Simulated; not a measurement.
Base system: TaS₂ in the CdI2 type structure (space group P-3m1, No. 164; a = 3.331 Å, c = 5.785 Å; layered, stacked along the Cartesian z axis; relaxed with 0.1 eV smearing). Axes: x lies along a and z along c of the hexagonal cell.

(Cell as relaxed with PBE-D3(BJ).)

Levels (PAW): PBE-D3(BJ) (420 eV, no spin-orbit coupling); r2SCAN+rVV10 (500 eV, spin-orbit coupling left out).

Each level relaxes its own structure.

| base | PBE-D3(BJ) | r2SCAN+rVV10 |
|---|---|---|
| volume per atom | 18.53 Å³ | 19.48 Å³ |
| lattice parameter a | 3.331 Å | 3.369 Å |
| band gap | zero | zero |

Perturbation: biaxial strain −0.88 %, plane normal [001], relaxed out of plane (Cartesian); in-plane vectors clamped, the third vector and the atoms free.

| quantity | PBE-D3(BJ) | r2SCAN+rVV10 |
|---|---|---|
| out-of-plane strain | +0.35 % | +0.45 % |
| mean in-plane stress (compression positive) | +1.9 GPa | +1.9 GPa |

PBE-D3(BJ)'s out-of-plane strain lies 0.094 % below r2SCAN+rVV10's; the two agree on the in-plane stress. Neither level is exact; r2SCAN+rVV10 is the comparison here, not a measurement.

This is the undistorted 1T phase in its three-atom cell, which can't hold the charge-density wave that real 1T-TaS₂ forms on cooling; the zero gap belongs to the undistorted cell, not to the insulating low-temperature phase. No phonon test of stability was made. The final runs are not spin-polarised. An odd electron count without spin: TaS2.
